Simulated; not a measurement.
**A computed series for TiAl: response to strain**

Base system: TiAl (space group P4/mmm, No. 123; a = 2.824 Å, c = 4.075 Å; relaxed with 0.1 eV smearing). Axes: x, y, z lie along a, b, c of the conventional cell.

Strains are applied to the cell and any free atomic positions relax; under biaxial strain the out-of-plane vector relaxes too; under stress the whole cell relaxes.

The values are results of PBE, PAW, 420 eV (spin-orbit coupling left out), earlier PAW set, not measurements.

| variant | space group | shortest interatomic distance |
|---|---|---|
| base | P4/mmm (No. 123) | 2.824 Å |
| biaxial strain −2.15 %, plane normal [001], relaxed out of plane | P4/mmm (No. 123) | 2.763 Å |
| biaxial strain −1.06 %, plane normal [001], relaxed out of plane | P4/mmm (No. 123) | 2.794 Å |
| biaxial strain −0.82 %, plane normal [001], relaxed out of plane | P4/mmm (No. 123) | 2.801 Å |
| isotropic strain +2.64 % | P4/mmm (No. 123) | 2.898 Å |
| uniaxial strain ε_zz = −0.91 % | P4/mmm (No. 123) | 2.824 Å |
| uniaxial strain ε_zz = +1.16 % | P4/mmm (No. 123) | 2.824 Å |
| tensor shear ε_yz = −3.55 % | P2/m (No. 10) | 2.782 Å |
| uniaxial stress, 2 GPa compression along z | P4/mmm (No. 123) | 2.835 Å |
| uniaxial stress, 3 GPa compression along z | P4/mmm (No. 123) | 2.825 Å |

Stability under load was not tested beyond the relaxation. All final runs are without spin polarisation.
